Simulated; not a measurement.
Consider PbTiO3 (space group P4mm, No. 99).

```
PbTiO3
1.0
    3.84262     0.00000     0.00000
    0.00000     3.84262     0.00000
    0.00000     0.00000     4.48585
Ti Pb O
1 1 3
Direct
  0.50000   0.50000   0.47505
  0.00000   0.00000   0.02357
  0.50000   0.50000   0.86318
  0.50000   0.00000   0.37210
  0.00000   0.50000   0.37210
```

Cartesian axes are those of the cell as printed.

Calculations: DFT with r2SCAN, PAW potentials and a 500 eV plane-wave cutoff, scalar-relativistic without spin-orbit coupling, earlier PAW set.

Strains are applied to the cell and any free atomic positions relax.

One change was made to it. Results:

The hole mass (principal values) becomes 0.58, 0.81, 1.3 mₑ (at X) (base: 0.34, 0.60, 1.0 mₑ (at X)); the pressure (mean of the normal stresses, compression positive) goes from zero to -10.79 GPa; the gap character goes from indirect, X → Z to indirect, X → Γ; the smallest direct gap drops by 0.045 eV to 3.12 eV.

Q: Name the change that was made.
(A) tensor shear ε_xz = −2.40 %
(B) isotropic strain +2.31 %
(C) isotropic strain +5.83 %

A: C, isotropic strain +5.83 %. For comparison, the gap character in the other runs: isotropic strain +2.31 % gives indirect, X → Z; tensor shear ε_xz = −2.40 % gives indirect, Y₂ → Γ.

Spin-orbit coupling, missing from the scalar runs, can matter with Pb. Effective masses come from finite differences of ±0.01 Å⁻¹. No phonon test of stability was made. All final runs are without spin polarisation. k-point labels follow each cell's own Brillouin zone.
